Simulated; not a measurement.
Start of a relaxation of (Hf,Y,Nb)OO alloy cell Hf6NbYO16 (polar orthorhombic (Pca2_1) start), prepared with a machine-learned potential:

```
CELL_PARAMETERS angstrom
      0.00632     5.06956     5.10109
     -0.00656    -5.07810     5.10958
      5.28743    -5.06711     0.00412
ATOMIC_POSITIONS crystal
  Hf 0.27225 0.97095 0.03418
  Nb 0.77333 0.46631 0.03656
  Hf 0.21682 0.53091 0.95993
  Hf 0.72481 0.01928 0.97489
  Hf 0.73568 0.00562 0.46971
  Y  0.23786 0.49918 0.47757
  Hf 0.74944 0.48506 0.53182
  Hf 0.24990 0.98837 0.53066
  O  0.40988 0.97727 0.36721
  O  0.88792 0.45085 0.35983
  O  0.21955 0.67817 0.63943
  O  0.70599 0.16360 0.62699
  O  0.53949 0.33939 0.11906
  O  0.04151 0.86086 0.12793
  O  0.09723 0.30128 0.85003
  O  0.60845 0.77093 0.87840
  O  0.84170 0.64697 0.73336
  O  0.35916 0.12140 0.74754
  O  0.89742 0.09586 0.27205
  O  0.40168 0.59737 0.25241
  O  0.09575 0.89131 0.76535
  O  0.63108 0.37240 0.78780
  O  0.64070 0.85584 0.24151
  O  0.11439 0.36282 0.21579
```

The numbers are results of PBE (plane waves to 420 eV, PAW), not measurements. No spin–orbit coupling; the runs are not spin-polarised. Its k-point mesh 4×4×4, Fermi–Dirac width 0.01 eV.

Held fixed: nothing of the cell; free forces relaxed under 0.03 eV/Å.

### Question
What does it relax into, and how much energy is released?

### Answer
The energy falls by 0.067 eV, and the end has space group P1.

```
CELL_PARAMETERS angstrom
      0.02283     5.07094     5.11103
     -0.01690    -5.10384     5.14374
      5.29197    -5.06667     0.01943
ATOMIC_POSITIONS crystal
  Hf 0.27259 0.97013 0.03402
  Nb 0.76794 0.47119 0.03503
  Hf 0.21761 0.52709 0.96286
  Hf 0.72738 0.01928 0.97648
  Hf 0.73759 0.00472 0.47182
  Y  0.23357 0.49572 0.47893
  Hf 0.74868 0.48532 0.53367
  Hf 0.24725 0.98668 0.52818
  O  0.40722 0.98596 0.36192
  O  0.88361 0.45839 0.35372
  O  0.22737 0.67368 0.64435
  O  0.71216 0.16219 0.63096
  O  0.54361 0.34141 0.12214
  O  0.04433 0.85954 0.13241
  O  0.09966 0.30236 0.84637
  O  0.61305 0.77224 0.87500
  O  0.84018 0.64875 0.72864
  O  0.35844 0.12121 0.74269
  O  0.89844 0.09133 0.27581
  O  0.40090 0.59184 0.25795
  O  0.09855 0.88700 0.76957
  O  0.63291 0.37205 0.79218
  O  0.63589 0.85611 0.23765
  O  0.10306 0.36781 0.20764
```
